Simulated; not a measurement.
# Amorphous Si$_{48}$N$_{60}$

It comes from a melt-quench run on a machine-learned potential (CHGNet), relaxed afterwards by DFT. N atoms were pushed apart under 1.9 Å during the dynamics, to hinder bonds among them. The hot cell started wider than the set density and was brought back towards it in steps. It is the lowest in DFT energy of 2 quenches. It is a model cell: composition and starting density were chosen by hand, and all elements were melted together. No dispersion term was used.

Methods: PBE, scalar-relativistic without spin-orbit coupling; r2SCAN, scalar-relativistic without spin-orbit coupling. Geometry, pressure, stress and energy are those of the PBE run. Its sampling: a 2×2×2 Γ-centred mesh; Fermi-Dirac width 0.02 eV; no spin polarisation. Other functionals are single points at the zone centre (r2SCAN at 500 eV), free to take moments where seeds were set. The usual formal charges leave 12 electrons over, so the level spacing at the Fermi energy parts defect or band states and needn't be the band gap. At PBE the levels at both edges of the gap are localised (band-tail or defect states), and the nearest spread-out levels lie 3.0 eV apart at the zone centre.

The number of atoms in the cell is 108, the density (held, not predicted) is 2.93 g/cm^3 and the volume per atom is 11.50 Å³. The pressure on a 2×2×2 Γ-centred mesh is -1.12 GPa and the largest force and stress component on that mesh (the relaxation ran on the zone centre alone) comes out as 0.07 eV/Å and 1.1 GPa. The energy relative to beta Si3N4 + silicon (lowest mix at this level among the phases computed, not always the ambient ones) is 0.304 eV/atom, the level spacing at the Fermi energy on a 2×2×2 Γ-centred mesh (PBE) is 1.77 eV and the level spacing at the Fermi energy at the zone centre (PBE) is 1.81 eV. The level spacing at the Fermi energy at the zone centre (r2SCAN) is 2.05 eV.

Neighbours within Si-Si 2.60 Å, Si-N 2.12 Å, N-N 1.70 Å count as bonded. Two cations that share two anions don't count as bonded, nor two that share one unless they lie closer than Si-Si 2.38 Å.

```
Quantity                                                                                                                   Value
---------------------------------  ---------------------------------------------------------------------------------------------
Mean coordination of Si by anions  3.77 (4 with 2, 4 with 3, 39 with 4, 1 with 5); 10 close contacts or bonds to cations besides
Mean coordination of N                                                                                3.02 (59 with 3, 1 with 4)
Mean Si-N bond                                                                             1.769 Å (spread 0.052 Å, 181 counted)
Mean Si-Si bond                                                                              2.381 Å (spread 0.079 Å, 5 counted)
```

Its density started from a set value of 2.93 g/cm³. The simulated quench (nominally 300 K/ps over its main leg) is rapid and tends to freeze in more defects than a deposited or slowly cooled glass has. Values belong to this one cell and scatter from quench to quench. The volume was held where the preparation left it and the shape relaxed, at a PBE pressure of -1.1 GPa (tension). Stress components on the final sampling reach 1.1 GPa.
